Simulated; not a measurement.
Starting structure for a constructed model of the (110) surface of bcc W, a pseudomorphic layer of Ni in the host's stacking (bottom of the slab: a bare face, its two planes held).

```xyz
7
Lattice="2.7577 0.0000 0.0000 -0.9192 2.6000 0.0000 0.0000 0.0000 30.0000" Properties=species:S:1:pos:R:3 pbc="T T T"
W      0.9192     1.3000     8.1114
W      0.0000     0.0000    10.3630
W      0.9192     1.3000    12.6147
W      0.0000     0.0000    14.8663
W      0.9192     1.3000    17.1179
W      0.0000     0.0000    19.3696
Ni     0.9192     1.3000    21.8886
```

The numbers are results of PBE (plane waves to 420 eV, PAW), not measurements.

Slab: 7 atoms, 13.8 Å thick at the start with caps and adatoms (thin: gaps and levels are the slab's own); k 14x14x1, smearing 0.1 eV, dipole-corrected; 2 atoms held, the rest relaxed; symmetry of the start imposed; spin-polarised, no spin-orbit, no U. Held atoms (counted from 1): 1, 2.

Task: Which atoms move most when this structure relaxes, how far, and what energy is gained?

Result: the energy falls by 0.90 eV. It is one candidate, not shown to be the stable structure of the face. Moves over a fifth of the largest (Å, atoms counted from 1):

```tsv
atom	Δx	Δy	Δz
Ni7	0.00	0.00	-0.66
```

Path of the relaxation:

```csv
step,E − E_final (eV),largest force component (eV/Å)
1,0.902,1.776
2,0.376,1.662
3,0.082,0.535
4,0.006,0.176
5,0.000,0.032
6,0.000,0.002
```
